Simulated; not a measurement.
Start of a relaxation of Co-slab on GaN-ML (a run towards one local minimum of the spacing) (the planes next to the gap being Ga/N below and Co above; GaN-ML a predicted or substrate-bound sheet, here free; layers strained to one cell; started ferromagnetic):

```yaml
crystal:
  lattice:
    - [6.41409, 0.00000, 0.00000]
    - [-3.20705, 5.55477, 0.00000]
    - [0.00000, 0.00000, 27.08500]
  atoms:
    - { symbol: Ga, position: [0.16667, 0.33333, 0.35075] }
    - { symbol: Ga, position: [0.16667, 0.83333, 0.35075] }
    - { symbol: Ga, position: [0.66667, 0.33333, 0.35075] }
    - { symbol: Ga, position: [0.66667, 0.83333, 0.35075] }
    - { symbol: N, position: [0.33333, 0.16667, 0.35075] }
    - { symbol: N, position: [0.33333, 0.66667, 0.35075] }
    - { symbol: N, position: [0.83333, 0.16667, 0.35075] }
    - { symbol: N, position: [0.83333, 0.66667, 0.35075] }
    - { symbol: Co, position: [0.38095, 0.47619, 0.42828], spin: 1.7 }
    - { symbol: Co, position: [0.52381, 0.90476, 0.42828], spin: 1.7 }
    - { symbol: Co, position: [0.66667, 0.33333, 0.42828], spin: 1.7 }
    - { symbol: Co, position: [0.80952, 0.76190, 0.42828], spin: 1.7 }
    - { symbol: Co, position: [0.95238, 0.19048, 0.42828], spin: 1.7 }
    - { symbol: Co, position: [0.09524, 0.61905, 0.42828], spin: 1.7 }
    - { symbol: Co, position: [0.23810, 0.04762, 0.42828], spin: 1.7 }
    - { symbol: Co, position: [0.42857, 0.28571, 0.50194], spin: 1.7 }
    - { symbol: Co, position: [0.57143, 0.71429, 0.50194], spin: 1.7 }
    - { symbol: Co, position: [0.71429, 0.14286, 0.50194], spin: 1.7 }
    - { symbol: Co, position: [0.85714, 0.57143, 0.50194], spin: 1.7 }
    - { symbol: Co, position: [0.00000, 0.00000, 0.50194], spin: 1.7 }
    - { symbol: Co, position: [0.14286, 0.42857, 0.50194], spin: 1.7 }
    - { symbol: Co, position: [0.28571, 0.85714, 0.50194], spin: 1.7 }
    - { symbol: Co, position: [0.38095, 0.47619, 0.57560], spin: 1.7 }
    - { symbol: Co, position: [0.52381, 0.90476, 0.57560], spin: 1.7 }
    - { symbol: Co, position: [0.66667, 0.33333, 0.57560], spin: 1.7 }
    - { symbol: Co, position: [0.80952, 0.76190, 0.57560], spin: 1.7 }
    - { symbol: Co, position: [0.95238, 0.19048, 0.57560], spin: 1.7 }
    - { symbol: Co, position: [0.09524, 0.61905, 0.57560], spin: 1.7 }
    - { symbol: Co, position: [0.23810, 0.04762, 0.57560], spin: 1.7 }
    - { symbol: Co, position: [0.42857, 0.28571, 0.64925], spin: 1.7 }
    - { symbol: Co, position: [0.57143, 0.71429, 0.64925], spin: 1.7 }
    - { symbol: Co, position: [0.71429, 0.14286, 0.64925], spin: 1.7 }
    - { symbol: Co, position: [0.85714, 0.57143, 0.64925], spin: 1.7 }
    - { symbol: Co, position: [0.00000, 0.00000, 0.64925], spin: 1.7 }
    - { symbol: Co, position: [0.14286, 0.42857, 0.64925], spin: 1.7 }
    - { symbol: Co, position: [0.28571, 0.85714, 0.64925], spin: 1.7 }
```

These are PBE+D3(BJ) (plane waves to 420 eV, PAW) values and carry that method's errors. No spin–orbit coupling. Its k-point mesh 6×6×1, Fermi–Dirac width 0.05 eV. A dipole correction is on.

Held fixed: the whole cell; x and y of atoms 23, 24, 25, 26, 27, 28, 29, 30, 31, 32, 33, 34, 35, 36 are held; free forces relaxed under 0.02 eV/Å.

**Question.** What does it relax into, and how much energy is released?

**Answer.** The energy falls by 2.159 eV, and the end has space group P3, which the start had and the run cannot lower; the largest move of an atom within the cell is 0.855 Å (N6).

```yaml
crystal:
  lattice:
    - [6.41409, 0.00000, 0.00000]
    - [-3.20705, 5.55477, 0.00000]
    - [0.00000, 0.00000, 27.08500]
  atoms:
    - { symbol: Ga, position: [0.17920, 0.34751, 0.34242] }
    - { symbol: Ga, position: [0.16830, 0.82080, 0.34242] }
    - { symbol: Ga, position: [0.66667, 0.33333, 0.34652] }
    - { symbol: Ga, position: [0.65249, 0.83170, 0.34242] }
    - { symbol: N, position: [0.32946, 0.15920, 0.34225] }
    - { symbol: N, position: [0.33333, 0.66667, 0.31918] }
    - { symbol: N, position: [0.84080, 0.17026, 0.34225] }
    - { symbol: N, position: [0.82974, 0.67054, 0.34225] }
    - { symbol: Co, position: [0.37960, 0.47744, 0.43287], spin: 1.7 }
    - { symbol: Co, position: [0.52256, 0.90217, 0.43287], spin: 1.7 }
    - { symbol: Co, position: [0.66667, 0.33333, 0.43865], spin: 1.7 }
    - { symbol: Co, position: [0.80995, 0.74812, 0.42474], spin: 1.7 }
    - { symbol: Co, position: [0.93817, 0.19005, 0.42474], spin: 1.7 }
    - { symbol: Co, position: [0.09783, 0.62040, 0.43287], spin: 1.7 }
    - { symbol: Co, position: [0.25188, 0.06183, 0.42474], spin: 1.7 }
    - { symbol: Co, position: [0.42174, 0.28140, 0.50544], spin: 1.7 }
    - { symbol: Co, position: [0.57495, 0.71428, 0.50353], spin: 1.7 }
    - { symbol: Co, position: [0.71860, 0.14034, 0.50544], spin: 1.7 }
    - { symbol: Co, position: [0.85966, 0.57826, 0.50544], spin: 1.7 }
    - { symbol: Co, position: [0.00000, 0.00000, 0.49885], spin: 1.7 }
    - { symbol: Co, position: [0.13934, 0.42505, 0.50353], spin: 1.7 }
    - { symbol: Co, position: [0.28572, 0.86066, 0.50353], spin: 1.7 }
    - { symbol: Co, position: [0.38095, 0.47619, 0.58007], spin: 1.7 }
    - { symbol: Co, position: [0.52381, 0.90476, 0.58007], spin: 1.7 }
    - { symbol: Co, position: [0.66667, 0.33333, 0.58028], spin: 1.7 }
    - { symbol: Co, position: [0.80952, 0.76190, 0.58042], spin: 1.7 }
    - { symbol: Co, position: [0.95238, 0.19048, 0.58042], spin: 1.7 }
    - { symbol: Co, position: [0.09524, 0.61905, 0.58007], spin: 1.7 }
    - { symbol: Co, position: [0.23810, 0.04762, 0.58042], spin: 1.7 }
    - { symbol: Co, position: [0.42857, 0.28571, 0.65323], spin: 1.7 }
    - { symbol: Co, position: [0.57143, 0.71429, 0.65320], spin: 1.7 }
    - { symbol: Co, position: [0.71429, 0.14286, 0.65323], spin: 1.7 }
    - { symbol: Co, position: [0.85714, 0.57143, 0.65323], spin: 1.7 }
    - { symbol: Co, position: [0.00000, 0.00000, 0.65342], spin: 1.7 }
    - { symbol: Co, position: [0.14286, 0.42857, 0.65320], spin: 1.7 }
    - { symbol: Co, position: [0.28571, 0.85714, 0.65320], spin: 1.7 }
```
